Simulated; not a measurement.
The work function (top / bottom face where they differ) in a series of structures.

Cell A: a slab of Mo (bcc, Im-3m) cut along (110), 33 atoms, oblique cell of 6.32 × 5.48 Å (28.3 Å²), symmetry Cm within 0.02 Å, 16.6 Å thick under 17 Å of vacuum, in-plane vectors held at the crystal's; planes from bottom to top: Mo4 × 8 | N; added, foreign or displaced atoms, above the top plane: N bound to 3 Mo at 1.95–2.14 Å; spin state with PBE: run without spin, k-point mesh 7×8×1.
```
Mo32N
1.0
    6.32223     0.00000     0.00000
    3.16112     4.47049     0.00000
    0.00000     0.00000    33.14383
Mo N
32 1
Direct
  0.74680   0.50638   0.24440
  0.24673   0.50651   0.24440
  0.74676   0.00647   0.24414
  0.24664   0.00673   0.24410
  0.99673   0.00650   0.30869
  0.49670   0.00657   0.30869
  0.99677   0.50640   0.30846
  0.49664   0.50670   0.30843
  0.74669   0.50660   0.37654
  0.24672   0.50657   0.37655
  0.74664   0.00670   0.37618
  0.24672   0.00651   0.37630
  0.99665   0.00670   0.44408
  0.49668   0.00669   0.44408
  0.99619   0.50761   0.44366
  0.49700   0.50595   0.44371
  0.74684   0.50651   0.51161
  0.24665   0.50653   0.51159
  0.74672   0.00655   0.51144
  0.24647   0.00706   0.51090
  0.99585   0.00617   0.57907
  0.49807   0.00613   0.57907
  0.99835   0.50333   0.57852
  0.49510   0.50987   0.57854
  0.74624   0.50665   0.64747
  0.24710   0.50683   0.64748
  0.74485   0.01046   0.64486
  0.24662   0.00668   0.64631
  0.99857   0.00439   0.71383
  0.49767   0.00368   0.71383
  0.98374   0.53206   0.71028
  0.50370   0.49217   0.71286
  0.29792   0.90432   0.74585
```

Cell B: a slab of Mo (bcc, Im-3m) cut along (110), 9 atoms, oblique cell of 3.16 × 2.74 Å (7.1 Å²), symmetry Cm within 0.02 Å, 16.7 Å thick under 16 Å of vacuum, in-plane vectors held at the crystal's; planes from bottom to top: Mo × 8 | N; added, foreign or displaced atoms, above the top plane: N bound to 3 Mo at 1.95–2.00 Å; spin state with PBE: run without spin, k-point mesh 18×21×1.
```yaml
crystal:
  lattice:
    - [3.16112, 0.00000, 0.00000]
    - [1.58056, 2.23525, 0.00000]
    - [0.00000, 0.00000, 33.14383]
  atoms:
    - { symbol: Mo, position: [0.49196, 0.01611, 0.24479] }
    - { symbol: Mo, position: [0.99202, 0.01597, 0.30908] }
    - { symbol: Mo, position: [0.49210, 0.01584, 0.37692] }
    - { symbol: Mo, position: [0.99200, 0.01599, 0.44442] }
    - { symbol: Mo, position: [0.49207, 0.01587, 0.51194] }
    - { symbol: Mo, position: [0.99208, 0.01587, 0.57903] }
    - { symbol: Mo, position: [0.49543, 0.00918, 0.64659] }
    - { symbol: Mo, position: [0.02131, 0.95736, 0.71731] }
    - { symbol: N, position: [0.40604, 0.18781, 0.74787] }
```

Computed with an electronic-structure code (plane waves, PAW), its PAW set soft_1, cutoff 420 eV, 500 eV for r2SCAN. The structures are at rest with PBE, within the held lattices; other levels are single points on them. Neutral cells; Fermi-Dirac smearing of at most 0.10 eV in the solids, energies taken to zero width. The lattices are those relaxed with PBE, so at other levels the solids can be strained, which adds to the spread. Larger cells are relaxed from a start prepared with the learned potential CHGNet, on a coarser mesh till forces fall under 0.03 eV/Å, which some starts already meet. The structures are the rest points that the relaxations reached, not proven lowest. No Hubbard U is applied. No correction for cell size. The runs are scalar-relativistic, without spin-orbit coupling. A dispersion term ran beside these levels; it doesn't touch the electrons. Vacuum level less Fermi level; the slabs are metallic.

**Question.** Give the work function (top / bottom face where they differ) (eV) at the level r2SCAN, cell by cell.

**Answer.** 
```
system       r2SCAN
------  -----------
A       4.95 / 4.59
B       6.55 / 4.57
```

With r2SCAN the top face's value of B exceeds that of A by 1.6 eV.

**Question.** And at the other levels?

**Answer.** 
| system | PBE |
|---|---|
| A | 4.91 / 4.55 |
| B | 6.35 / 4.54 |

With PBE the top face's value of B exceeds that of A by 1.44 eV.

The program is a quantum-chemistry and plane-wave code.
